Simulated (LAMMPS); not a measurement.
LAMMPS input (classical MD, pair style eam/alloy, file CuNi.eam.alloy):

```
units metal
atom_style atomic
atom_modify map array
boundary p p p
read_data cell.data
replicate 6 6 21
pair_style eam/alloy
pair_coeff * * CuNi.eam.alloy Ni Cu
mass 1 58.6934
mass 2 63.5460
neighbor 1.5 bin
neigh_modify every 1 delay 0 check yes one 6000 page 200000
timestep 0.002
compute xu all property/atom xu yu zu
thermo_style custom step temp pe etotal enthalpy press vol lx ly lz
thermo_modify norm no flush no
thermo 1000
velocity all create 2738.23 14767371 dist gaussian mom yes
fix md0 all npt temp 1369.11 1369.11 0.1 aniso 20000 20000 1.0
run 2500
unfix md0
fix md0 all npt temp 1369.11 1369.11 0.1 aniso 20000 20000 1.0
run 4000
unfix md0
change_box all x final 0 22.11161 y final 0 22.17150 z final 0 77.69359 remap units box
region top block INF INF INF INF 38.847 INF units box
group top region top
change_box all z final 0 80.80133 units box  # and the atoms of group top spread over the longer part
set group all image 0 0 0
fix md0 top nvt temp 2607.36 2607.36 0.1
run 3000
unfix md0
fix md0 top nvt temp 2607.36 1369.11 0.1
run 1500
unfix md0
velocity all create 1369.11 14767371 dist gaussian mom yes
fix md0 all npt temp 1369.11 1369.11 0.1 z 20000 20000 1.0
run 2000
unfix md0
fix md0 all nph z 20000 20000 1.0
run 30000
unfix md0
change_box all z final 0 79.99497 remap units box
set group all image 0 0 0
velocity all create 1186.87 14767370 dist gaussian mom yes
fix md0 all npt temp 1186.87 1186.87 0.1 z 20000 20000 1.0
run 15000
unfix md0
change_box all z final 0 79.99497 remap units box
set group all image 0 0 0
velocity all create 1240.82 14767370 dist gaussian mom yes
fix md0 all npt temp 1240.82 1240.82 0.1 z 20000 20000 1.0
run 15000
unfix md0
change_box all z final 0 79.99497 remap units box
set group all image 0 0 0
velocity all create 1294.77 14767370 dist gaussian mom yes
fix md0 all npt temp 1294.77 1294.77 0.1 z 20000 20000 1.0
run 15000
unfix md0
change_box all z final 0 79.99497 remap units box
set group all image 0 0 0
velocity all create 1321.74 14767370 dist gaussian mom yes
fix md0 all npt temp 1321.74 1321.74 0.1 z 20000 20000 1.0
run 15000
unfix md0
change_box all z final 0 79.99497 remap units box
set group all image 0 0 0
velocity all create 1375.69 14767370 dist gaussian mom yes
fix md0 all npt temp 1375.69 1375.69 0.1 z 20000 20000 1.0
run 15000
unfix md0
change_box all z final 0 79.99497 remap units box
set group all image 0 0 0
velocity all create 1402.66 14767370 dist gaussian mom yes
fix md0 all npt temp 1402.66 1402.66 0.1 z 20000 20000 1.0
run 15000
unfix md0
velocity all create 668.554 14767370 dist gaussian mom yes
fix md0 all npt temp 668.554 2139.37 0.1 iso 30000 30000 1.0 drag 2.0
run 1500
unfix md0
fix md0 all npt temp 2139.37 2139.37 0.1 iso 30000 30000 1.0 drag 2.0
run 1000
unfix md0
fix md0 all npt temp 2139.37 2139.37 0.1 iso 30000 30000 1.0
run 3000
unfix md0
fix md0 all npt temp 1348.72 1348.72 0.1 iso 20000 20000 1.0
run 3000
unfix md0
fix md0 all npt temp 1348.72 1348.72 0.1 iso 20000 20000 1.0
run 5000
unfix md0
```

cell.data:

```
Cu4

4 atoms
2 atom types

0 3.610000 xlo xhi
0 3.610000 ylo yhi
0 3.610000 zlo zhi

Masses

1 58.6934 # Ni
2 63.5460 # Cu

Atoms # atomic

1 2 0.000000 0.000000 0.000000
2 2 0.000000 1.805000 1.805000
3 2 1.805000 0.000000 1.805000
4 2 1.805000 1.805000 0.000000
```

End of the log (thermodynamic rows thinned):

```
# run of 3000 steps: all npt temp 1348.72 1348.72 0.1 iso 20000 20000 1.0
   Step         temp           pe       etotal        press          vol           lx           ly           lz
 138550      1903.36     -9420.48     -8676.73        14910      41769.2      22.5344      22.5954      82.0333
 138650      1584.31     -9561.14     -8942.07      23098.9      40671.3      22.3352      22.3957      81.3082
 138750      1413.66     -9690.63     -9138.24      17633.9      40174.1      22.2438       22.304      80.9755
 138850      1322.63     -9756.42      -9239.6      22186.2      39686.3      22.1534      22.2134      80.6464
 138950      1325.63     -9773.48     -9255.49      20079.1      39673.3       22.151       22.211      80.6376
 139050      1374.28     -9755.44     -9218.43      20446.2      39760.6      22.1672      22.2273      80.6967
 139150      1352.71     -9756.63     -9228.06      18550.9      39818.9       22.178      22.2381      80.7362
 139250      1330.96     -9762.24     -9242.16      21499.9      39679.7      22.1522      22.2122       80.642
 139350      1342.55     -9780.38     -9255.77      19815.2      39672.8      22.1509      22.2109      80.6373
 139450      1354.36      -9780.3     -9251.08      19669.2      39660.4      22.1486      22.2086      80.6289
 139550      1337.59     -9756.84     -9234.18      20759.8      39730.8      22.1617      22.2217      80.6766
 139650      1355.44     -9766.43     -9236.79      19511.9      39738.6      22.1631      22.2232      80.6818
 139750      1325.64      -9771.3      -9253.3      20632.7      39675.4      22.1514      22.2114      80.6391
 139850      1390.96     -9783.08     -9239.56      18369.8      39704.2      22.1567      22.2167      80.6586
 139950      1353.77     -9781.63     -9252.64      19881.2      39661.3      22.1488      22.2087      80.6295
 140050      1338.75     -9783.87     -9260.75      21005.7      39618.3      22.1407      22.2007      80.6003
 140150      1376.45     -9783.66      -9245.8      18697.6      39725.5      22.1607      22.2207      80.6729
 140250      1355.99     -9766.41     -9236.55      20949.5      39708.7      22.1576      22.2176      80.6616
 140350      1354.35     -9775.34     -9246.12      19201.7      39724.4      22.1605      22.2205      80.6722
 140450      1357.42     -9783.54     -9253.13      19922.5      39663.1      22.1491      22.2091      80.6307
 140550      1342.39     -9765.25     -9240.71      19236.6        39746      22.1645      22.2245      80.6868
 140650      1334.25     -9753.38     -9232.02      21414.2      39722.6      22.1601      22.2202       80.671
 140750      1358.37     -9779.24     -9248.45      19058.2      39707.6      22.1574      22.2174      80.6608
 140850      1341.24     -9768.31     -9244.21      21336.6      39674.6      22.1512      22.2112      80.6385
 140950      1338.76     -9779.67     -9256.55      19295.5      39682.6      22.1527      22.2127      80.6439
 141050      1347.83     -9777.73     -9251.06      21288.4      39609.2       22.139       22.199      80.5941
 141150      1356.82     -9750.97     -9220.78      19839.3      39817.7      22.1778      22.2379      80.7354
 141250      1394.22     -9760.17     -9215.38      19879.9      39775.3        22.17        22.23      80.7067
 141350      1325.53     -9771.68     -9253.72      20632.7      39661.5      22.1488      22.2088      80.6297
 141450      1337.83     -9769.01     -9246.25      20741.8      39681.3      22.1525      22.2125      80.6431
# run of 5000 steps: all npt temp 1348.72 1348.72 0.1 iso 20000 20000 1.0
   Step         temp           pe       etotal        press          vol           lx           ly           lz
 141550      1343.73      -9768.7     -9243.64      19701.5      39722.4      22.1601      22.2201      80.6709
 141750      1360.85     -9762.42     -9230.66      18857.5      39793.8      22.1734      22.2334      80.7192
 141950      1343.06      -9777.9      -9253.1      19100.6      39684.4      22.1531      22.2131      80.6452
 142150      1359.56     -9766.02     -9234.77      18499.8        39791      22.1729      22.2329      80.7173
 142350      1334.75      -9771.2     -9249.64        19030      39749.7      22.1652      22.2252      80.6894
 142550      1337.13     -9765.94     -9243.45      18970.9      39733.4      22.1622      22.2222      80.6784
 142750      1363.47      -9762.2     -9229.42      17331.9      39822.8      22.1788      22.2388      80.7388
 142950      1342.34     -9774.95     -9250.43      18575.7      39733.5      22.1622      22.2222      80.6784
 143150       1359.9     -9775.69     -9244.31      18436.7      39723.9      22.1604      22.2204      80.6719
 143350      1341.55     -9782.49     -9258.27      20607.8        39625       22.142       22.202      80.6049
 143550      1350.06     -9772.96     -9245.42      20456.3      39692.3      22.1545      22.2145      80.6505
 143750      1334.23     -9769.25     -9247.89      19046.6      39725.9      22.1608      22.2208      80.6733
 143950      1329.75     -9788.78     -9269.18      19143.6      39639.3      22.1446      22.2046      80.6145
 144150      1364.55     -9778.44     -9245.23      17606.4      39761.3      22.1673      22.2274      80.6972
 144350      1326.59     -9762.27      -9243.9      18551.6      39794.1      22.1734      22.2335      80.7194
 144550      1315.69     -9768.96     -9254.85      19867.8      39709.9      22.1578      22.2178      80.6624
 144750      1364.53     -9751.01     -9217.81      16977.5      39914.4      22.1958      22.2559      80.8006
 144950      1311.72     -9774.34     -9261.77      18466.8      39745.5      22.1644      22.2244      80.6865
 145150      1355.91     -9768.53     -9238.71      16616.5      39853.9      22.1845      22.2446      80.7598
 145350      1341.22        -9785     -9260.91      17229.6      39736.1      22.1627      22.2227      80.6801
 145550      1356.59     -9762.06     -9231.97      16399.3      39861.6       22.186      22.2461       80.765
 145750      1344.73     -9784.43     -9258.97      18196.7      39685.1      22.1532      22.2132      80.6456
 145950      1355.83     -9767.07     -9237.28      18080.3      39794.3      22.1735      22.2335      80.7195
 146150      1348.65     -9756.92     -9229.93      18401.8      39828.3      22.1798      22.2399      80.7425
 146350      1353.07     -9777.91     -9249.19      18236.3      39747.8      22.1648      22.2249      80.6881
```

| Property | Result |
|---|---|
| melting point at 2 GPa | 1349 ± 13 K |
| enthalpy of fusion | 0.12 eV/atom |
| entropy of fusion | 1.0 kB/atom |
| volume change on melting | 4.4 % |
| volume of the solid at the melting point | 12.57 Å³/atom |
| volume of the liquid there | 13.13 Å³/atom |
